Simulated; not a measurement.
## SiF4 on beta-cristobalite SiO2(111) with single silanols

Surface: beta-cristobalite SiO2(111) with single silanols, 2x2 cell, lowest Si atoms H-capped and held; cell 10.3 x 10.3 Å at 60°; in-plane lattice constant set by hand; about 7 Å thick over the host's atoms, 24 atoms held. Calculation: PBE-D3(BJ) (plane waves to 420 eV, PAW). k mesh 1 x 1 x 1. The slab states were run without spin polarisation. Slab thickness, cell and mesh are as stated and are not converged limits. Barriers come from a climbing-image nudged elastic band between relaxed ends, or a saddle search from its top (force threshold 0.05 eV/Å), without zero-point or thermal terms. A partial Hessian shows a single imaginary mode at each top, within the atoms moved. The ends were relaxed from one prepared geometry each.

1. SiF4 exchanges a ligand with a surface O-H group and HF forms: the path holds the step and a further gradual relaxation: its top lies 0.98 eV over the relaxed start, the energy is near +0.06 eV before the rise and +0.29 eV after the fall, and the fully relaxed end lies at -0.07 eV. The reagent first adsorbs with -0.38 eV. Moving HF into the gas changes the energy by +0.42 eV.
2. H2O attacks the fragment of SiF4 (twice exchanged) and HF forms, starting from the surface left by an earlier step (the surface fragment of SiF4 exchanges a second ligand with a neighbouring O-H group), after HF has left: the path is no single step: it dips on the way, to -0.06 eV against the start (images of the band, not relaxed states; only the highest image climbs, so other tops are lower bounds), and its highest point lies 1.13 eV over the start, 1.19 eV over the lowest state before it and 1.20 eV over the lowest state after it; reaction energy between the relaxed ends -0.07 eV (the top comes from a saddle search, the energies along the path from an unfinished band). The reagent first adsorbs with -0.31 eV. Moving HF into the gas changes the energy by +0.66 eV.

A negative sign marks an exothermic change. Adsorption energies are against the free molecule and the surface state that the step starts from.

The cristobalite slab is an idealised model of a hydroxylated silica surface, not a relaxed bulk phase.
